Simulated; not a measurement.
Starting structure for Hf on the 1x1 (110) surface of bcc Mo, one in a 2x2 cell, started at the site 'hollow Mo-Mo-Mo'.

```
CELL_PARAMETERS angstrom
      5.47470     0.00000     0.00000
     -1.82490     5.16159     0.00000
      0.00000     0.00000    26.00000
ATOMIC_POSITIONS crystal
  Mo 0.25000 0.25000 0.37429
  Mo 0.25000 0.75000 0.37429
  Mo 0.75000 0.25000 0.37429
  Mo 0.75000 0.75000 0.37429
  Mo 0.00000 0.00000 0.45665
  Mo 0.00000 0.50000 0.45665
  Mo 0.50000 0.00000 0.45665
  Mo 0.50000 0.50000 0.45665
  Mo 0.25000 0.25000 0.54335
  Mo 0.25000 0.75000 0.54335
  Mo 0.75000 0.25000 0.54335
  Mo 0.75000 0.75000 0.54335
  Mo 0.00000 0.00000 0.62571
  Mo 0.00000 0.50000 0.62571
  Mo 0.50000 0.00000 0.62571
  Mo 0.50000 0.50000 0.62571
  Hf 0.18750 0.31250 0.73879
```

Level of theory: PBE (plane waves to 420 eV, PAW).

Set-up: 17 atoms, 6.5 Å thick at the start under the adsorbate (thin: gaps and levels are the slab's own); mesh 6x6x1; 0.1 eV smearing; dipole correction on; 8 atoms held, the rest relaxed; start symmetry kept, larger cells not searched; spin-polarised, no spin-orbit, no U, no dispersion correction. Held atoms (counted from 1): 1, 2, 3, 4, 5, 6, 7, 8.

Question: Which atoms move most when this structure relaxes, how far, and what energy is gained?

Answer: the energy falls by 2.61 eV. The run ends with a moment of 0.0 μB a cell. At the end it is bonded to 4 Mo. In PBE it is, or lies within 0.03 eV of, the lowest of the starts that converged. Moves over a fifth of the largest (Å, atoms counted from 1):

```
atom    Δx     Δy     Δz
----  ----  -----  -----
Hf17  0.45  -0.32  -0.87
```

Path of the relaxation:

| step | E − E_final (eV) | largest force component (eV/Å) |
|---|---|---|
| 1 | 2.614 | 3.251 |
| 2 | 1.746 | 3.602 |
| 3 | 0.950 | 3.252 |
| 4 | 0.365 | 1.870 |
| 6 | 0.047 | 0.263 |
| 7 | 0.005 | 0.149 |
| 8 | 0.000 | 0.015 |
| 9 | 0.000 | 0.016 |
